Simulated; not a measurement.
A geometry from early in the relaxation of a constructed model of the (111) surface of fcc Ir, (√3x√3)R30° layer of Se, one a cell, on the site that continues the host's stacking (bottom of the slab: a bare face, its two planes held).

```
CELL_PARAMETERS angstrom
      4.10580     2.37048     0.00000
     -4.10580     2.37048     0.00000
      0.00000     0.00000    29.50000
ATOMIC_POSITIONS crystal
  Ir 0.00000 0.66667 0.27287
  Ir 0.33333 0.33333 0.27287
  Ir 0.66667 0.00000 0.27287
  Ir 0.00000 0.33333 0.34863
  Ir 0.33333 0.00000 0.34863
  Ir 0.66667 0.66667 0.34863
  Ir 0.00000 0.00037 0.42407
  Ir 0.33370 0.66667 0.42407
  Ir 0.66629 0.33296 0.42407
  Ir 0.00000 0.66667 0.49981
  Ir 0.33333 0.33333 0.50076
  Ir 0.66667 0.00000 0.50076
  Ir 0.00000 0.33245 0.57708
  Ir 0.33421 0.00088 0.57708
  Ir 0.66579 0.66667 0.57708
  Ir 0.00000 0.99865 0.65232
  Ir 0.33199 0.66667 0.65232
  Ir 0.66801 0.33468 0.65232
  Se 0.00000 0.66667 0.72052
```

Model: 19-atom slab, 13.4 Å thick at the start with caps and adatoms (thin: gaps and levels are the slab's own), 9x9x1 mesh, Fermi-Dirac 0.1 eV, dipole correction, one frame; start symmetry kept, larger cells not searched; no spin, no spin-orbit, no U.

**Question.** Which of the free atoms feel forces over three tenths of the largest with PBE, and what are they? Held atoms (counted from 1): 1, 2, 3, 4, 5, 6.

**Answer.** 

```json
[
 {"atom": "Se19", "Fx (eV/Å)": "0.00", "Fy": "0.00", "Fz": "-1.62"}
]
```
